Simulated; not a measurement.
**Worked sum: energy of one form of BeS over another**

This concerns the energy of one form of BeS over another. The value is E(A) − E(B), in meV per atom.

A: BeS (wurtzite, P6₃mc), 4 atoms in the cell; this is a structure built by hand that this text hasn't matched to a measured one.
```
CELL_PARAMETERS angstrom
      3.43912     0.00000     0.00000
     -1.71956     2.97837     0.00000
      0.00000     0.00000     5.66684
ATOMIC_POSITIONS crystal
  Be 0.33333 0.66667 0.99956
  S  0.66667 0.33333 0.12544
  Be 0.66667 0.33333 0.49956
  S  0.33333 0.66667 0.62544
```

B: BeS (zinc blende, F-43m), 2 atoms in the cell. Conventional cell: a = 4.8758 Å, b = 4.8758 Å, c = 4.8758 Å, α = 90.00°, β = 90.00°, γ = 90.00°.

Setting: static, neutral cells (PAW) whose structures rest at the PBE level. The program runs with its PAW set soft_1. Other levels take these structures. The lattices are those relaxed with PBE, so at other levels the solids can be strained. A dispersion term (D3(BJ), or D4 for r2SCAN) was computed beside these levels and is taken off wherever the name lacks it. Space groups of crystals are read within 0.01 Å.

Total energies of the cells in eV, at zero smearing width. They compare only within one column; the weights balance every element.

| cell | atoms | weight | r2SCAN |
|---|---|---|---|
| A: BeS (wurtzite) | 4 | +1 | -2003.16205 |
| B: BeS (zinc blende) | 2 | −2 | -1001.59633 |

r2SCAN: (-2003.16205) − 2 × (-1001.59633) = 0.031 eV; dividing by 4 atoms gives 8 meV/atom.

What follows from the r2SCAN value: Against the thermal energy at 300 K, k_BT = 25.9 meV, the difference of 7.7 meV per atom is 0.30 k_BT. To turn the order at 1000 K, where k_BT = 86.2 meV, the higher one would need 0.089 k_B per atom more entropy.
